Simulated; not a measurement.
BeF2 (P3₁21, No. 152), treated with LDA (plane waves, PAW).

Settings: plane-wave cutoff 500 eV, 12×12×8 k mesh (along the axes of the cell as run), gaussian smearing 0.02 eV, scalar-relativistic PAW data made under PBE.

Cell (relaxed at this level):

```yaml
crystal:
  lattice:
    - [4.58537, 0.00000, 0.00000]
    - [-2.29268, 3.97104, 0.00000]
    - [0.00000, 0.00000, 5.03974]
  atoms:
    - { symbol: Be, position: [0.45834, 0.00000, 0.33333] }
    - { symbol: Be, position: [0.00000, 0.45834, 0.66667] }
    - { symbol: Be, position: [0.54166, 0.54166, 0.00000] }
    - { symbol: F, position: [0.40948, 0.28639, 0.22917] }
    - { symbol: F, position: [0.71361, 0.12309, 0.56250] }
    - { symbol: F, position: [0.87691, 0.59052, 0.89584] }
    - { symbol: F, position: [0.28639, 0.40948, 0.77083] }
    - { symbol: F, position: [0.12309, 0.71361, 0.43750] }
    - { symbol: F, position: [0.59052, 0.87691, 0.10416] }
```

### Question
Give the computed band gap.

### Answer

* **band gap**: 8.51 eV (on the SCF k mesh)

Note: the volume lies 9 % below that of the published cell.

Static lattice: no zero-point or thermal effects.

It cost roughly 6 core-minutes of CPU time.
